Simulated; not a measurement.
Base system: a 12-atom supercell of TiO$_{2}$ in the rutile structure (space group P4_2/mnm, No. 136; a = 4.6434 Å, c = 2.9638 Å) at its relaxed geometry.

The values are results of PBE (plane waves to 420 eV, PAW, no spin-orbit coupling), not measurements.

Perturbation: a neutral Ti interstitial (started 1.68 Å from the nearest host atom), atoms relaxed at fixed cell, starting from a slightly rattled geometry.

Question: Estimate the effect on the final site of the added atom and largest displacement of a host atom from its site in the perfect cell.

Answer: The final site of the added atom is 6 O at 2.00–2.01 Å (octahedral); the largest displacement of a host atom from its site in the perfect cell amounts to 0.35 Å.

The magnetic state is the one reached from the starting moments; the real material's order can differ, and small cells can't hold many antiferromagnetic ones. In so small a cell the defect repeats every few ångströms: this is an ordered compound, not a dilute defect. Seeded moments were not kept for Ti interstitial (started 1.68 Å from the nearest host atom). No Hubbard U is applied, and correlation can decide whether such a compound is a metal. Spin-polarised in the final run: Ti interstitial (started 1.68 Å from the nearest host atom); the other runs are not. The defect cell is spin-polarised and ends with 0.5 μB, a fractional moment that hangs on the mesh and smearing.

The program is a first-principles code.
